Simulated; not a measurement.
System: CsCaH3 (Pm-3m, No. 221, 5 atoms in the cell; start mp-644203). Method: G0W0@PBEsol+SOC (plane waves, hard PAW, contour deformation, complete-basis limit, spin–orbit shift from PBEsol).

Run with largest k mesh 6×6×6 (not extrapolated in the mesh).

Cell (relaxed with PBEsol):

```yaml
crystal:
  lattice:
    - [4.54091, 0.00000, 0.00000]
    - [0.00000, 4.54091, 0.00000]
    - [0.00000, 0.00000, 4.54091]
  atoms:
    - { symbol: Cs, position: [0.00000, 0.00000, 0.00000] }
    - { symbol: Ca, position: [0.50000, 0.50000, 0.50000] }
    - { symbol: H, position: [0.50000, 0.00000, 0.50000] }
    - { symbol: H, position: [0.00000, 0.50000, 0.50000] }
    - { symbol: H, position: [0.50000, 0.50000, 0.00000] }
```

Task: Estimate the band gap that the calculation returns.

Result: 
- band gap: 5.27 eV

Note: spin–orbit coupling enters as the shift of the gap found with a semilocal functional.

The computed numbers hold no vibrational or temperature effects.

Computing time: around 3 core-hours (rough).

A start named mp-… is a Materials Project structure, which need not be a measured phase.
